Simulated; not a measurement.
# zinc-blende CdTe: the defect Si_Cd

All values below come from PBE, PAW (plane waves to 420 eV). A supercell of 64 sites (2×2×2 repeats of a cell of 8 atoms) was used; the energies come from a 2×2×2 shifted sampling of its zone. Site at the start: the Cd site. Energies of charged states are corrected for periodic images (point charge plus alignment at distant sites). Dielectric constants: PBE linear response of the host. Host gap at this level: 0.58 eV. A cell of this size leaves errors of a few tenths of an eV. PBE underestimates the host's gap, which shifts levels and can delocalise carriers. Spin–orbit coupling is left out, which matters for these heavy elements. Each state is the lowest found from its start.

Charges with a result: +2, +1, 0, −1. Others weren't obtained, and one of them could lie lower, also by skipping a charge.

| charge | moment (μB) | largest move off a lattice site (Å) | image correction with alignment (eV) |
|---|---|---|---|
| +2 | not spin-polarised | 0.26 | 0.29 |
| +1† | 1.0 | 0.14 | 0.04 |
| 0† | not spin-polarised | 0.01 | 0.00 |
| −1* | quenched | 0.01 | – |

* At this level the carrier isn't localised at the defect: at charge −1 electrons occupy the conduction band. Such a state is shallow or no state of the defect, and this cell gives it no level.

† Not settled in this cell, so no level is given: charge +1: level within 0.1 eV of a band edge or past it; charge 0: level within 0.1 eV of a band edge or past it.

Starting moments that weren't kept: charge −1 began with 1 μB and ended with 0.0.
